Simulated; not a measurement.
Response to strain in TiC

Take TiC in the rock salt structure (space group Fm-3m, No. 225; a = 4.2609 Å; relaxed with 0.1 eV smearing) as the base.

Strains are applied to the cell and any free atomic positions relax.

Computed with LDA (PAW, no spin-orbit coupling).

Candidates:
(a) isotropic strain +0.50 %
(b) isotropic strain +3.00 %
(c) isotropic strain −2.50 %
(d) isotropic strain −1.50 %

Notes on the quantities. energy relative to the base: free energy F.

Problem. Order them by energy relative to the base, lowest first.

Solution. (a) isotropic strain +0.50 % (+1.9 meV/atom), (d) isotropic strain −1.50 % (+18 meV/atom), (c) isotropic strain −2.50 % (+52 meV/atom), (b) isotropic strain +3.00 % (+63 meV/atom)

Stability against distortions was not tested. All final runs are without spin polarisation.
